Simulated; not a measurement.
A structure of (Hf,Ce)O2 alloy cell CeHf7O16 (monoclinic (baddeleyite) start) off equilibrium:

```xyz
24
Lattice="10.2732 0.0157 -1.6805 0.0076 5.2330 -0.0025 0.0042 -0.0026 5.3808" Properties=species:S:1:pos:R:3 pbc="T T T"
Hf     1.4765     2.3926     3.6015
Hf     6.5099     2.3895     2.7220
Hf     3.7347     2.8350     0.9774
Ce     8.9046     2.7909     0.1067
Hf     3.7420     5.0116     3.6425
Hf     8.8631     5.0370     2.8297
Hf     1.4746     0.2147     0.8568
Hf     6.5028     0.1908     0.0359
O      0.3411     0.9560     4.5146
O      5.4446     0.9135     3.6872
O      4.7741     4.3287     0.0256
O      9.9346     4.5016    -0.8067
O      4.7688     3.5122     2.7091
O      9.9958     3.5620     1.9581
O      0.5255     1.7257     1.8325
O      5.4846     1.7205     0.9737
O      2.3443     3.9088     4.8490
O      7.4085     3.9094     3.9773
O      2.8241     1.3593    -0.3278
O      7.8651     1.2716    -1.2357
O      2.8827     1.2669     2.3788
O      7.8988     1.2196     1.5404
O      2.3302     3.9604     2.1498
O      7.3888     3.9752     1.3754
```

These are PBE (plane waves to 420 eV, PAW) values and carry that method's errors. No spin–orbit coupling; the runs are not spin-polarised; cerium has no Hubbard term. Its k-point mesh 2×4×4, Fermi–Dirac width 0.01 eV.

What forces act on the atoms (eV/Å, in the order given), and what is the pressure?


```
atom      Fx      Fy      Fz
----  ------  ------  ------
Hf1   -0.109   0.053   0.075
Hf2    0.395  -0.018   0.176
Hf3   -0.117  -0.073  -0.249
Ce4   -0.164   0.013   0.021
Hf5   -0.045   0.069  -0.190
Hf6   -0.216  -0.031  -0.272
Hf7   -0.134  -0.112   0.116
Hf8    0.292  -0.007   0.133
O9     0.043   0.031  -0.002
O10   -0.285  -0.077   0.000
O11    0.059  -0.016   0.001
O12    0.130  -0.043   0.044
O13    0.093  -0.016   0.058
O14    0.108  -0.050  -0.004
O15   -0.106   0.128   0.055
O16   -0.221   0.052  -0.004
O17   -0.088  -0.124   0.122
O18   -0.083  -0.109   0.058
O19    0.175   0.082  -0.039
O20    0.020   0.157  -0.002
O21    0.208  -0.045  -0.102
O22    0.073   0.046  -0.121
O23   -0.043   0.079   0.149
O24    0.016   0.010  -0.024
```

Pressure: 2.56 GPa.
